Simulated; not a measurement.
Start of a relaxation of bcc Mo (1 1 0) on 3C silicon carbide (1 1 1) (film strained to the substrate, faces as cut), prepared with a machine-learned potential:

```xyz
90
Lattice="8.1942 0.0000 -0.0036 -1.7559 5.0689 0.0046 -0.2078 -2.1748 26.8617" Properties=species:S:1:pos:R:3 pbc="T T T"
C      4.2707     1.7977     0.5370
C      5.2884     4.7016     0.7929
C      1.9674    -0.1560     0.8069
C      1.3814     4.0194     0.7546
C     -1.0925     2.1979     0.6166
C      4.9336    -0.2015     3.1037
C      5.5361     2.7872     3.1962
C      0.2411     3.7627     3.2588
C      2.6087     1.8191     3.0983
C     -0.2826     0.7667     3.2161
C      3.7737     3.1464     5.6763
C      6.1248     1.1013     5.6993
C      0.8774     2.1115     5.7227
C      3.2034     0.1079     5.6816
C     -1.4881     4.1396     5.7347
C      4.3755     1.4571     8.2338
C      6.7127    -0.5838     8.2290
C      1.4595     0.4314     8.2338
C      2.0376     3.4837     8.2324
C     -0.8906     2.4568     8.2476
C      4.9678    -0.2551    10.7565
C      5.5437     2.7944    10.7957
C      0.2848     3.8049    10.7848
C      2.6208     1.7735    10.7706
C     -0.3011     0.7655    10.7454
C      3.7607     3.0610    13.3162
C      6.1273     1.0897    13.2617
C      0.8409     2.1126    13.3024
C      3.2427     0.0506    13.2886
C      0.2716    -0.9176    13.2828
Si     4.3602     1.5177     2.4293
Si     4.9765     4.5035     2.6053
Si     1.4820     0.3790     2.6030
Si     1.9662     3.5290     2.5498
Si    -0.9219     2.4060     2.5232
Si     4.9470    -0.2285     5.0324
Si     5.5380     2.7922     5.0839
Si     0.2684     3.7977     5.1199
Si     2.6191     1.7931     5.0328
Si    -0.3024     0.7654     5.1101
Si     3.7863     3.1414     7.5833
Si     6.1297     1.1096     7.6016
Si     0.8696     2.1234     7.6154
Si     3.2123     0.1053     7.5867
Si    -1.4767     4.1466     7.6242
Si     4.3827     1.4472    10.1379
Si     6.7220    -0.5954    10.1255
Si     1.4611     0.4214    10.1277
Si     2.0347     3.4663    10.1326
Si    -0.8970     2.4666    10.1454
Si     4.9939    -0.2999    12.6441
Si     5.5296     2.7861    12.7112
Si     0.2794     3.8076    12.6932
Si     2.5939     1.7249    12.6645
Si    -0.3090     0.7700    12.6163
Si     3.3278     2.5724    15.1671
Si     6.3235     1.0704    15.1505
Si     0.5151     2.2009    15.2059
Si     3.8648    -0.0912    15.1274
Si     0.1561    -0.4321    15.1392
Mo    -1.1684     3.3743    17.1473
Mo     4.3501     4.0746    16.7844
Mo    -0.4058     1.0184    17.2773
Mo     1.6731     3.4369    17.0533
Mo     4.7501     1.3896    17.0165
Mo     2.1143     0.7850    16.7262
Mo     6.8381    -0.2512    19.4115
Mo     4.1319    -0.2012    19.2675
Mo     5.9431     2.3189    19.4077
Mo     1.4575    -0.2887    19.3767
Mo     3.2491     2.3250    19.2831
Mo     0.5954     2.2620    19.4410
Mo     5.0451     1.0318    21.6625
Mo     2.3583     0.9852    21.6294
Mo     5.9200    -1.5243    21.6516
Mo    -0.4140     0.9910    21.6572
Mo     3.2379    -1.5137    21.6444
Mo     0.4721    -1.5221    21.6754
Mo     3.2743     2.2401    23.9762
Mo     0.5836     2.2192    23.7880
Mo     4.1584    -0.2404    23.8939
Mo     6.0053     2.3421    24.0062
Mo     1.3808    -0.3138    24.0434
Mo     6.8513    -0.2605    23.9437
Mo     3.0624    -1.6042    26.1053
Mo     0.2009    -1.3894    26.6906
Mo     2.4922     0.8977    26.3147
Mo     5.7154    -1.4941    26.3022
Mo    -0.2984     1.1437    26.1483
Mo     5.2071     1.0409    26.3185
```

The numbers are results of PBE (plane waves to 420 eV, PAW), not measurements. Spin–orbit coupling is left out; the runs are not spin-polarised. Its k-point mesh 4×5×1, Fermi–Dirac width 0.05 eV.

Held fixed: cell quantities a, b, gamma; free forces relaxed under 0.04 eV/Å.

Problem. What does it relax into, and how much energy is released?

Solution. The energy falls by 2.669 eV, and the end has space group P1.

```xyz
90
Lattice="8.1941 -0.0001 0.0499 -1.7559 5.0688 0.0119 -0.0321 -2.0757 26.8700" Properties=species:S:1:pos:R:3 pbc="T T T"
C      4.3059     1.8534     0.6564
C      5.4322     4.7097     0.7797
C      2.0499    -0.1401     0.8166
C      1.4296     4.0348     0.8061
C     -0.9416     2.1601     0.7041
C      5.0048    -0.1944     3.1164
C      5.5807     2.8201     3.2357
C      0.2762     3.7723     3.2922
C      2.6304     1.8217     3.1446
C     -0.2296     0.7723     3.2337
C      3.7981     3.1490     5.7243
C      6.1485     1.1112     5.7470
C      0.8888     2.1162     5.7606
C      3.2233     0.1044     5.7038
C     -1.4700     4.1445     5.7553
C      4.3736     1.4418     8.2677
C      6.7128    -0.5907     8.2821
C      1.4560     0.4162     8.2533
C      2.0326     3.4712     8.2691
C     -0.8933     2.4490     8.2573
C      4.9516    -0.2705    10.7957
C      5.5232     2.7748    10.8284
C      0.2600     3.7959    10.8107
C      2.5968     1.7618    10.7854
C     -0.3109     0.7557    10.7573
C      3.7315     3.0630    13.3557
C      6.1260     1.0656    13.3030
C      0.8319     2.1081    13.3383
C      3.2017     0.0735    13.2984
C      0.2188    -0.9362    13.2886
Si     4.4007     1.5406     2.5030
Si     5.0684     4.5281     2.5834
Si     1.5148     0.3802     2.6010
Si     2.0038     3.5399     2.5795
Si    -0.8691     2.4131     2.5682
Si     4.9855    -0.2232     5.0526
Si     5.5650     2.8065     5.1195
Si     0.2837     3.7954     5.1424
Si     2.6297     1.8014     5.0722
Si    -0.2698     0.7701     5.1091
Si     3.7886     3.1361     7.6276
Si     6.1340     1.1016     7.6426
Si     0.8727     2.1108     7.6363
Si     3.2125     0.0935     7.6073
Si    -1.4772     4.1394     7.6281
Si     4.3619     1.4279    10.1632
Si     6.7080    -0.6001    10.1693
Si     1.4426     0.4108    10.1364
Si     2.0185     3.4584    10.1600
Si    -0.9055     2.4456    10.1459
Si     4.9496    -0.2941    12.6795
Si     5.5040     2.7578    12.7251
Si     0.2465     3.7923    12.7133
Si     2.5800     1.7502    12.6696
Si    -0.3216     0.7556    12.6374
Si     3.5510     2.7847    15.2443
Si     6.3090     0.8219    15.1625
Si     0.8214     2.2802    15.2388
Si     3.4830     0.1576    15.1566
Si    -0.1502    -0.7818    15.1405
Mo    -0.9280     3.6292    17.2052
Mo     4.4976     3.7967    17.2003
Mo    -0.1655     1.0984    17.1189
Mo     1.7167     3.7365    17.1104
Mo     5.1794     1.2510    17.2098
Mo     2.5143     1.2314    17.1524
Mo     7.0947    -0.0778    19.4733
Mo     4.3719    -0.0773    19.4229
Mo     6.2312     2.4429    19.4505
Mo     1.6519    -0.1018    19.4049
Mo     3.4644     2.4715    19.4495
Mo     0.7774     2.4241    19.4392
Mo     5.2770     1.1722    21.6890
Mo     2.5589     1.1657    21.6764
Mo     6.1769    -1.3654    21.6768
Mo    -0.1749     1.1729    21.6675
Mo     3.4203    -1.3645    21.6924
Mo     0.6877    -1.3610    21.6600
Mo     3.4766     2.4033    23.9805
Mo     0.7364     2.4364    23.8854
Mo     4.3799    -0.1050    23.8893
Mo     6.2130     2.4578    24.0224
Mo     1.6141    -0.1039    23.9777
Mo     7.0547    -0.1069    23.9856
Mo     3.3926    -1.4272    26.1371
Mo     0.5586    -1.4541    26.3216
Mo     2.5851     1.1049    26.1247
Mo     6.0874    -1.2748    26.2589
Mo    -0.1199     1.1766    26.1829
Mo     5.2508     1.1742    26.2892
```
